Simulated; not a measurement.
An input (r2SCAN, PAW, cutoff 500 eV, scalar-relativistic without spin-orbit coupling):

Input:
```yaml
crystal:
  lattice:
    - [0, 2.4954613598, 2.4954613598]
    - [2.4954613598, 0, 2.4954613598]
    - [2.4954613598, 2.4954613598, 0]
  atoms:
    - { symbol: Pb, position: [0, 0, 0] }
basis: { ecutwfc: 500, ecutrho_ratio: 4, xc_grid: 4, fft_grid_basis: typed }
kpoints: { mp_grid: { grid: [16, 16, 16] } }
hamiltonian:
  xc: r2scan
  dispersion: none
  pseudopotentials: { kind: paw }
scf: { occupations: { method: fermi_dirac, width: 0.05 }, convergence: { dr2_threshold: 0.0000000001 } }
output: { forces: true, stress: true }
checkpoint: { write: state.ck, write_every: 1000 }
```

Which set-up lines will the program print for symmetry, k-points, plane waves at Γ and bands?

Space group Fm-3m (ITA 225) with 48 operations, k-points 145 of 4096, 749 plane waves at Γ, 11 bands.

Relaxations can't break the symmetry they start with, and stability was not tested.
